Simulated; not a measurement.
Cl on the 1x1 (0001) surface of hcp Sc, one in a 1x1 cell, energies for each (9.5 Å²). Energies are against ½ Cl2(g), without zero-point or thermal terms; each row is named by its start.

Calculation: PBE (plane waves to 420 eV, PAW).

Model: 4-atom slab, 7.6 Å thick at the start under the adsorbate (thin: gaps and levels are the slab's own), 10x10x1 mesh, Fermi-Dirac 0.1 eV, dipole correction, 2 atoms held, the rest relaxed; each run with such symmetry as its start has; no spin, no spin-orbit, no U, no dispersion correction.

A negative adsorption energy means that the adsorbate is more stable on the surface than in its reference. Starts that drift may end in the same place. Heights count from the host atoms within 0.3 Å of the top one.

| starting site | E_ads (eV) | height (Å) | nearest host atom (Å) | bonded to | Δ work function (eV) | lateral drift (Å) |
|---|---|---|---|---|---|---|
| top Sc | -2.42 | 2.24 | Sc 2.24 | Sc | 2.82 | 0.0 |
| hollow Sc-Sc-Sc | -3.56 | 1.71 | Sc 2.57 | 3 Sc | 1.16 | 0.0 |
| hollow Sc-Sc-Sc over Sc at depth 2.5 Å | -3.53 | 1.71 | Sc 2.57 | 3 Sc | ? | 0.0 |
| bridge Sc-Sc (span 3.3 Å) | -3.56 | 1.71 | Sc 2.57 | 3 Sc | 1.16 | 1.0 |

Problem. One entry is withheld; supply it.

Solution. 
- hollow Sc-Sc-Sc over Sc at depth 2.5 Å, Δ work function (eV): 1.10
